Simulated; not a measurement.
Start of a relaxation of antifluorite Mg2Si (1 1 1) on zinc-blende CdTe (1 1 1) (film strained to the substrate, started from cuts of the bulks and a machine-learned relaxation; slabs Cd4Te4 and Mg6Si3, which can lie off the formulas), prepared with a machine-learned potential:

```yaml
crystal:
  lattice:
    - [4.68105, 0.00000, 0.11348]
    - [-2.34052, 4.05391, -0.08057]
    - [2.50417, -1.20212, 26.16944]
  atoms:
    - { symbol: Cd, position: [0.14042, 0.93451, 0.13256] }
    - { symbol: Cd, position: [0.34771, 0.66373, 0.27740] }
    - { symbol: Cd, position: [0.64496, 0.38136, 0.42570] }
    - { symbol: Cd, position: [0.18710, 0.12582, 0.56399] }
    - { symbol: Te, position: [0.41482, 0.01130, 0.02343] }
    - { symbol: Te, position: [0.45429, 0.61341, 0.16820] }
    - { symbol: Te, position: [0.66398, 0.34247, 0.31661] }
    - { symbol: Te, position: [0.96058, 0.05638, 0.46581] }
    - { symbol: Mg, position: [0.94862, 0.55025, 0.63137] }
    - { symbol: Mg, position: [0.59480, 0.91005, 0.69229] }
    - { symbol: Mg, position: [0.22442, 0.26469, 0.76344] }
    - { symbol: Mg, position: [0.86122, 0.61733, 0.82232] }
    - { symbol: Mg, position: [0.48257, 0.97548, 0.90411] }
    - { symbol: Mg, position: [0.10712, 0.32814, 0.97676] }
    - { symbol: Si, position: [0.27455, 0.23093, 0.65992] }
    - { symbol: Si, position: [0.54185, 0.94131, 0.79441] }
    - { symbol: Si, position: [0.80591, 0.64792, 0.92236] }
```

Computed with PBE (plane waves to 420 eV, PAW). No spin–orbit coupling; the runs are not spin-polarised. Its k-point mesh 6×6×1, Fermi–Dirac width 0.05 eV.

Held fixed: cell quantities a, b, gamma; free forces relaxed under 0.04 eV/Å.

Q: What does it relax into, and how much energy is released?

A: The energy falls by 0.455 eV, and the end has space group P1.

```yaml
crystal:
  lattice:
    - [4.68222, -0.00178, -0.04393]
    - [-2.34078, 4.05430, -0.04582]
    - [1.60668, -1.48106, 26.93428]
  atoms:
    - { symbol: Cd, position: [0.20030, 0.96631, 0.13605] }
    - { symbol: Cd, position: [0.53188, 0.70077, 0.27794] }
    - { symbol: Cd, position: [0.85710, 0.43418, 0.42024] }
    - { symbol: Cd, position: [0.15250, 0.14592, 0.56051] }
    - { symbol: Te, position: [0.23569, 0.92588, 0.03016] }
    - { symbol: Te, position: [0.53333, 0.65131, 0.17268] }
    - { symbol: Te, position: [0.86262, 0.38476, 0.31491] }
    - { symbol: Te, position: [0.18746, 0.11802, 0.45758] }
    - { symbol: Mg, position: [0.83708, 0.52228, 0.62321] }
    - { symbol: Mg, position: [0.50243, 0.89033, 0.69257] }
    - { symbol: Mg, position: [0.16231, 0.25656, 0.76350] }
    - { symbol: Mg, position: [0.82384, 0.61939, 0.82738] }
    - { symbol: Mg, position: [0.42547, 0.95531, 0.90064] }
    - { symbol: Mg, position: [0.91593, 0.24460, 0.98763] }
    - { symbol: Si, position: [0.17169, 0.20679, 0.65699] }
    - { symbol: Si, position: [0.49418, 0.93700, 0.79296] }
    - { symbol: Si, position: [0.76112, 0.63569, 0.92574] }
```
